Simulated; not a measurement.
**HfN: response to strain**

Take HfN in the rock salt structure (space group Fm-3m, No. 225; relaxed with 0.1 eV smearing) as the base.

```
CELL_PARAMETERS angstrom
      0.00000     2.27415     2.27415
      2.27415     0.00000     2.27415
      2.27415     2.27415     0.00000
ATOMIC_POSITIONS crystal
  N  0.00000 0.00000 0.00000
  Hf 0.50000 0.50000 0.50000
```

Cartesian axes are those of the cell as printed.

Strains are applied to the cell and any free atomic positions relax; under stress the whole cell relaxes.

All numbers come from PBE, PAW, 420 eV (no SOC), earlier PAW set.

Notes on the quantities. energy relative to the base: free energy F.

| change | volume per atom | energy relative to the base | space group |
|---|---|---|---|
| base | 11.76 Å³ | 0 meV/atom | Fm-3m (No. 225) |
| isotropic strain +0.90 % | 12.08 Å³ | +6.8 meV/atom | Fm-3m (No. 225) |
| uniaxial strain ε_yy = −4.11 % | 11.28 Å³ | +42 meV/atom | I4/mmm (No. 139) |
| uniaxial stress, 5 GPa compression along z | [?] | [?] | I4/mmm (No. 139) |
| uniaxial stress, 3 GPa tension along x | 11.81 Å³ | +0.6 meV/atom | I4/mmm (No. 139) |
| tensor shear ε_yz = +3.47 % | 11.75 Å³ | +21 meV/atom | Immm (No. 71) |

Task: What belongs in the blanks?

Result: 
- uniaxial stress, 5 GPa compression along z, volume per atom: 11.69 Å³
- uniaxial stress, 5 GPa compression along z, energy relative to the base: +1.6 meV/atom

Beyond what the load breaks, stability against distortions was not tested. All final runs are without spin polarisation. An odd electron count without spin: HfN.
